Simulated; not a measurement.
## Pd at 300 K

System: Pd (fcc), cell Pd32, begun in the crystal structure, held near 7 GPa [in the run: it stayed crystalline; mean temperature 311 K (target 300 K); density 11.85 g/cm³].

All values below come from PBE (plane waves, PAW).

```yaml
number_of_atoms: 32
time_step: 4.0 fs; target pressure 7 GPa
sampled_time: 5.7 ps (NVE); in preparation the cell's shape was held
plane_wave_cutoff: 420 eV
k-points: 2x2x2 mesh shifted by half a step
Fermi-Dirac width: 0.086 eV
spin: not polarised; no spin-orbit coupling
```

```json
{
 "mean_temperature": "311 ± 1 K",
 "mean_pressure": "7.37 GPa",
 "volume_per_atom": "14.9 Å³",
 "density": "11.85 g/cm³",
 "first peak of g(r)": "2.76 Å, height 9.2",
 "first minimum of g(r)": "near 3.4 Å (within a stretch where g is nil)",
 "coordination of Pd (bonds up to Pd-Pd 3.38 Å)": "12.00 (12-fold 100 %)",
 "Pd-Pd-Pd angle": "mean 98°, spread 36°, most frequent near 62°",
 "state": "no diffusion is seen within 5.7 ps, and the crystal keeps its order",
 "mean vibrational (phonon) frequency": "4.5 THz",
 "list of vibrational (phonon) peaks (above a quarter of the tallest; of peaks within two resolution widths the taller alone)": "3.0, 4.5, 5.6 THz (resolution 0.5 THz)"
}
```

Preparation at the same level, by Langevin dynamics: warm 0.16 ps, from 600 K down to 300 K; settle 1.22 ps at 300 K, volume free; hold 0.27 ps at 300 K. A crystal that survives a few picoseconds in a small periodic cell needn't be the stable phase at this temperature. On the run's last frame a denser k-mesh moved the forces by 0.027 eV/Å rms, the static pressure by -0.32 GPa and the free energy by -20 meV/atom, which is about how far such values are converged. Warnings of the run: stress scf threshold loose, symmetry auto disabled.

Averages come from a short run of a small periodic cell. It holds only a few phonon wavevectors, so the vibrational peaks needn't be those of the bulk crystal's full spectrum.
